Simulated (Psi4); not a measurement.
Psi4 1.11, BP86/def2-svp: In2(mu-F)2(F)4 ([F][In]([F])[F].[F][In]([F])[F]), 8 atoms. The geometry is a generated start, not checked to be a minimum at this level.

| Item | Value |
|---|---|
| task | energy |
| method | bp86 |
| basis | def2-svp |
| memory | 3 GB |
| maxiter | 100 |
| keys of the molecule block | symmetry c1 |
| scf_type | df (default) |
| e_convergence | 1e-06 (default) |
| d_convergence | 1e-06 (default) |
| dft_radial_points | 75 (default) |
| dft_spherical_points | 302 (default) |
| effective core potentials | those of the basis set, past Kr |
| basis functions | 136 |
| grid points | 172563 |

```xyz
8

In     1.7242    -0.0079    -0.0020
In    -1.7381     0.0277     0.0017
F     -0.0123     1.3348    -0.0005
F      2.5241     0.0038     1.7722
F      2.4889    -0.0293    -1.7870
F     -0.0107    -1.3127     0.0148
F     -2.4915    -0.0209     1.7905
F     -2.4847     0.0046    -1.7897
```

With the defaults (diis = true, scf_initial_accelerator = adiis, damping_percentage = 0, guess = auto, which took SAD, diis_start = 1, diis_max_vecs = 10, soscf = false, soscf_start_convergence = 0.01, level_shift = 0, level_shift_cutoff = 0.01) it converges in 10 SCF iterations. One run each on 2 threads, with these changes:
- diis_start = 4
- level_shift = 0.5, level_shift_cutoff = 0.001
- guess = modhuckel
- diis_max_vecs = 3
- diis_max_vecs = 6
- soscf = true, soscf_start_convergence = 0.001
- soscf = true, soscf_start_convergence = 0.1
- diis = false, scf_initial_accelerator = none, damping_percentage = 60
- level_shift = 0.1, level_shift_cutoff = 0.001

Q: Which of these changes keep the SCF from converging, or lead it to another solution?

A: No convergence: diis = false, scf_initial_accelerator = none, damping_percentage = 60 (the run ends without SCF convergence in 100 iterations). The rest reach the solution of the defaults.

```
setting                                                                SCF iterations  JK calls             end
---------------------------------------------------------------------  --------------  --------  --------------
soscf = true, soscf_start_convergence = 0.1                                         6        22   same solution
soscf = true, soscf_start_convergence = 0.001                                       8        19   same solution
level_shift = 0.1, level_shift_cutoff = 0.001                                       9        10   same solution
the defaults                                                                       10        11   same solution
level_shift = 0.5, level_shift_cutoff = 0.001                                      10        11   same solution
diis_max_vecs = 6                                                                  11        12   same solution
guess = modhuckel                                                                  14        26   same solution
diis_max_vecs = 3                                                                  16        17   same solution
diis_start = 4                                                                     17        18   same solution
diis = false, scf_initial_accelerator = none, damping_percentage = 60             100       101  no convergence
```

An SOSCF iteration holds several JK calls; a Hückel guess adds calls on atoms.
